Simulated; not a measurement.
PbZrO₃ (Amm2, No. 38, 5 atoms in the cell; start mp-20337; a measured phase of this formula has another space group), treated with PBE0 (PAW).

Numerical settings: plane-wave cutoff 460 eV, 6×6×6 k mesh, Fermi–Dirac smearing 0.01 eV, scalar-relativistic PAW data made under PBE.

Cell (relaxed at this level):

PbZrO$_{3}$ is modelled in the orthorhombic space group Amm2 (No. 38), Pearson symbol oS10. Conventional cell: a = 4.128 Å, b = 5.877 Å, c = 6.012 Å, α = β = γ = 90.00°. Zr on 2b is coordinated by 4 O at 2.011–2.087 Å and 2 O at 2.217 Å. Pb on 2a is coordinated by 1 O at 2.332 Å and 4 O at 2.641 Å. O1 on 4e is surrounded by 1 Zr at 2.011 Å and 1 Zr at 2.217 Å and 2 Pb at 2.641 Å. O2 on 2a sees 2 Zr at 2.087 Å and 1 Pb at 2.332 Å. (Neighbours: up to the widest gap in distance over summed covalent radii, below 1.35, at either atom; cation-cation and far metal-metal contacts left out.)
(The calculation used a cell of 5 atoms; values per cell refer to that cell.)

Task: What does this level give for the band gap, smallest direct gap on the k points sampled and direct gap at Γ?

Result: 
- band gap = 4.37 eV (on the SCF k mesh)
- smallest direct gap on the k points sampled = 4.69 eV
- direct gap at Γ = 6.64 eV

Note: the relaxation could not lower the start's symmetry, so the cell can be a saddle point above a distorted one.

Spin–orbit coupling is not included; with these elements it can move the gap by several tenths of an eV or more.

Static lattice: no zero-point or thermal effects.

Computing time: roughly 40 core-minutes.

A start named mp-… is a Materials Project structure, which need not be a measured phase.
